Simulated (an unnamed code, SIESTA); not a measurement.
## Code comparison for LiTaF6 (R-3, 8 atoms in the cell)

Self-consistent single point.

```
LiTaF6
1.0
    2.58467     1.49226     4.52600
   -2.58467     1.49226     4.52600
    0.00000    -2.98452     4.52600
Li Ta F
1 1 6
Direct
  0.50000   0.50000   0.50000
  0.00000   0.00000   0.00000
  0.64967   0.24539   0.86097
  0.35033   0.75461   0.13903
  0.86097   0.64967   0.24539
  0.13903   0.35033   0.75461
  0.24539   0.86097   0.64967
  0.75461   0.13903   0.35033
```

Shared settings, as the unnamed code writes them: kpoints.mp_grid.grid = 6 6 6; magnetization.spin_orbit = true; scf.occupations.method = fixed. Potentials and cutoffs stand in the table.

```csv
code,model,pressure without Pulay correction (GPa),largest force (eV/Å),gap on the mesh (eV),cutoff
SIESTA,"GGA PBEsol with spin-orbit coupling, numerical atomic orbitals DZP, PseudoDojo PBEsol fully relativistic norm-conserving potentials (rewritten from UPF to PSML)",–,0.330,5.978,grid 400 Ry
unnamed code,"PBEsol with spin-orbit coupling, PAW files made with PBE",-0.52,0.268,6.313,default
```

A dash marks a value that a program does not give, or that is left out as unsure.

Gaps are read on the mesh.

The spread over the programs that give each value: size of the largest force within 0.062 eV/Å, but the directions are opposite (the force on F points towards Ta in the unnamed code and away from it in SIESTA), so the forces themselves disagree; gap on the mesh within 0.335 eV.

SIESTA uses small atom-centred bases, whose incompleteness enters pressures, forces and empty levels differently from a plane-wave cutoff.

The starting cell comes from a database of computed structures (which also holds hypothetical and non-ambient phases and stackings), without a prior relaxation at this level.

Keys are those of the unnamed code.
